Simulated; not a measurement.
Consider SrZrO3 (space group P4mm, No. 99; a = 4.111 Å, c = 4.192 Å; a cell from a computed database, its experimental status unchecked).

The change: cell and atoms relaxed at a pressure of 3 GPa.

Levels (PAW): PBEsol (420 eV, without spin-orbit coupling); PBEsol+SOC (420 eV, noncollinear with spin-orbit coupling).

The geometry is relaxed with PBEsol.

* **PBEsol electron mass**: 2.6 mₑ along c, 0.41 mₑ across (at Γ)
* **PBEsol gap character**: indirect, A → Γ
* **PBEsol lowest conduction level above the VBM at special points**: Γ 3.39 eV; Z 3.79 eV; X 4.26 eV; M 5.91 eV

Problem. What does PBEsol+SOC give at this geometry for the electron mass, hole mass, gap character and lowest conduction level above the VBM at special points?

Solution. The electron mass is still 2.6 mₑ along c, 0.41 mₑ across (at Γ); the hole mass comes out as 0.72 mₑ along c, 1.3 mₑ across (at A); the gap character stays indirect, A → Γ; the lowest conduction level above the VBM at special points becomes Γ 3.38 eV; Z 3.78 eV; X 4.26 eV; M 5.88 eV (PBEsol: Γ 3.39 eV; Z 3.79 eV; X 4.26 eV; M 5.91 eV).

Single points use the geometry relaxed with PBEsol. Differences between runs with and without spin-orbit coupling are approximate. Load acts through the strain it causes; cell and atoms are relaxed under it. Effective masses come from finite differences of ±0.01 Å⁻¹. Whether these cells are dynamically stable was not tested.
